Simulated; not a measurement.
## (InAs)4/(CdS)2 zinc blende (110) superlattice on InP (CdS held in this type, which need not be the stable form)

A (110) superlattice of 4 layers of InAs and 2 of CdS (both in the zinc blende type), in-plane lattice that of InP; the cell holds In4As4Cd2S2 (CdS held in this type, which need not be the stable form).

All values below come from PBE (plane waves to 420 eV, PAW). Scalar-relativistic, without spin–orbit coupling; PBE gaps are too small against experiment. Its k-point mesh 7×5×3, Fermi–Dirac width 0.01 eV.

- period = 13.18 Å
- in-plane lattice vector = 4.215 Å
- strain of bulk InAs held on this lattice, in plane and along the normal = -3.66 and -3.74 %, then +2.90 %
- strain of bulk CdS held on this lattice, in plane and along the normal = +0.59 and +0.51 %, then -0.48 %
- PBE gap of the superlattice over the mesh and listed points off it = none (the valence and conduction edges overlap, by under 0.05 eV; PBE closes the gap here)

```xyz
12
Lattice="4.2148 0.0000 0.0000 0.0000 5.9557 0.0000 0.0000 0.0000 13.1755" Properties=species:S:1:pos:R:3 pbc="T T T"
In     0.0000    -0.0370     0.0499
As     2.1074     1.5048    -0.0380
In     2.1074     2.8378     2.2473
As     0.0000     4.4091     2.2341
In     0.0000    -0.1401     4.4908
As     2.1074     1.4312     4.5040
In     2.1074     2.9409     6.6882
As     0.0000     4.4827     6.7761
Cd     0.0000     0.1031     8.8876
S      2.1074     1.6047     8.8943
Cd     2.1074     3.0810    11.0261
S      0.0000     4.5826    11.0193
```
